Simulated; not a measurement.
RuP2 (Pnnm, No. 58, 6 atoms in the cell; start mp-1413), treated with PBEsol (PAW).

Numerical settings: plane-wave cutoff 520 eV, 8×6×12 k mesh (along the axes of the cell as run), Fermi–Dirac smearing 0.01 eV, no spin polarisation, scalar-relativistic PAW data made under PBE.

Cell (relaxed with PBEsol):

```cif
data_P4Ru2
_chemical_formula_sum 'P4 Ru2'
_space_group_name_H-M_alt 'Pnnm'
_space_group_IT_number 58
_space_group_name_Hall '-P 2 2n'
_cell_length_a 5.10291
_cell_length_b 5.86872
_cell_length_c 2.86206
_cell_angle_alpha 90.000
_cell_angle_beta 90.000
_cell_angle_gamma 90.000
loop_
_atom_site_label
_atom_site_type_symbol
_atom_site_symmetry_multiplicity
_atom_site_Wyckoff_symbol
_atom_site_fract_x
_atom_site_fract_y
_atom_site_fract_z
_atom_site_occupancy
P1 P 4 g 0.16247 0.37183 0.00000 1
Ru1 Ru 2 a 0.00000 0.00000 0.00000 1
```

Q: What does this level give for the band gap, smallest direct gap on the k points sampled and Γ–Γ gap?

A: 
- band gap: 0.46 eV
- smallest direct gap on the k points sampled: 1.04 eV
- Γ–Γ gap: 1.92 eV

Spin–orbit coupling is not included.

The computed numbers hold no vibrational or temperature effects.

A start named mp-… is a Materials Project structure, which need not be a measured phase.
